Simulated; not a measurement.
Defect calculation: Si vacancy + 1 H in 4H silicon carbide

Calculation: PBE, PAW (plane waves to 420 eV). Cell: 96 sites, 3×2×1; final energies on a 2×2×2 shifted mesh. Sites at the start: the Si(k) site; 1 H on the vacancy's neighbours. Charged cells carry a point-charge image correction with potential alignment at far atoms. Dielectric constants: PBE linear response of the host. Host gap at this level: 2.23 eV. Finite-size and sampling errors can reach tenths of an eV here. PBE underestimates the host's gap, which shifts levels and can delocalise carriers. Spin–orbit coupling is left out. Each state is the lowest found from its start.

Formation energies E_f are given with the Fermi level at the valence-band maximum. Chemical conditions: C-rich (Δμ(Si) = -0.41 eV, Δμ(H) = -0.32 eV, bounded by CH4 molecule; only phases computed here count, gases as isolated molecules at 0 K); Si-rich (Δμ(Si) = 0.00 eV, Δμ(H) = -0.22 eV, bounded by CH4 molecule; only phases computed here count, gases as isolated molecules at 0 K). Reference phases: H: H2 molecule in a box, Si: silicon.

| charge | moment (μB) | largest move off a lattice site (Å) | image correction with alignment (eV) | E_f, C-rich (eV) | E_f, Si-rich (eV) | above the lowest spin state (eV) |
|---|---|---|---|---|---|---|
| 0 | 1.0 | 0.23 | 0.00 | 5.67 | 5.98 | 0.00 |
| −1 | 0 in all, 0.28 on one atom | 0.21 | 0.38 | 6.48 | 6.79 | 0.00 |
| −1 | not spin-polarised | 0.21 | 0.38 | 6.58 | 6.89 | 0.10 |
| −2 | 1.0 | 0.19 | 1.10 | 7.96 | 8.27 | 0.00 |

Starting moments that weren't kept: charge −1 began with 2 μB and ended with 0.0. So no triplet was obtained for charge −1, and no quartet is among the neutral states here. The carbon dangling bonds around a silicon vacancy often favour high spin, so either could lie lower and shift the levels below.

No other site or start that was run ended lower by more than 0.1 eV.

Transition levels above the valence-band maximum: ε(0/−1) = 0.81 eV; ε(−1/−2) = 1.48 eV. On the lower envelope of the bound states, inside the gap: (0/−1) at 0.81 eV; (−1/−2) at 1.48 eV.

Flagged in the runs: a host whose relaxation on this sampling wasn't shown to rest.
